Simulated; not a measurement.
Start of a relaxation of a one-dimensional BaTiO3 body, 20 atoms a period:

```xyz
20
Lattice="17.0000 0.0000 0.0000 0.0000 17.0000 0.0000 0.0000 0.0000 4.0400" Properties=species:S:1:pos:R:3 pbc="T T T"
Ba     5.5000     5.5000     0.0000
Ti     7.5000     7.5000     2.1200
O      7.5000     7.5000     3.9400
O      5.5000     7.5000     1.9200
O      7.5000     5.5000     1.9200
Ba     5.5000     9.5000     0.0000
Ti     7.5000    11.5000     2.1200
O      7.5000    11.5000     3.9400
O      5.5000    11.5000     1.9200
O      7.5000     9.5000     1.9200
Ba     9.5000     5.5000     0.0000
Ti    11.5000     7.5000     2.1200
O     11.5000     7.5000     3.9400
O      9.5000     7.5000     1.9200
O     11.5000     5.5000     1.9200
Ba     9.5000     9.5000     0.0000
Ti    11.5000    11.5000     2.1200
O     11.5000    11.5000     3.9400
O      9.5000    11.5000     1.9200
O     11.5000     9.5000     1.9200
```

Computed with PBE (plane waves to 420 eV, PAW). Mesh 1×1×8. No spin polarisation, so a magnetic state wasn't tested. Periodic along z alone, with about 11 Å of vacuum beside it. A hypothetical model. Fermi–Dirac width 0.02 eV. Atoms and the period are free.

Task: What does it relax into, and how much energy is released?

Result: The free energy falls by 3.933 eV a period.

```xyz
20
Lattice="17.0000 0.0000 0.0000 0.0000 17.0000 0.0000 0.0000 0.0000 3.8608" Properties=species:S:1:pos:R:3 pbc="T T T"
Ba     5.6304     5.6304    -0.0377
Ti     7.4169     7.4169     1.8929
O      7.4496     7.4496     3.8236
O      5.4625     7.3863     1.8934
O      7.3863     5.4625     1.8934
Ba     5.4179     9.7027    -0.0373
Ti     7.4058    11.3614     1.8936
O      7.5375    11.5342     3.8226
O      5.6066    11.3670     1.8924
O      7.4588     9.4715     1.8929
Ba     9.7027     5.4179    -0.0373
Ti    11.3614     7.4058     1.8936
O     11.5342     7.5375     3.8226
O      9.4715     7.4588     1.8929
O     11.3670     5.6066     1.8924
Ba     9.5595     9.5595    -0.0367
Ti    11.3859    11.3859     1.8974
O     11.7488    11.7488     3.8085
O      9.5917    11.5052     1.8900
O     11.5052     9.5917     1.8900
```
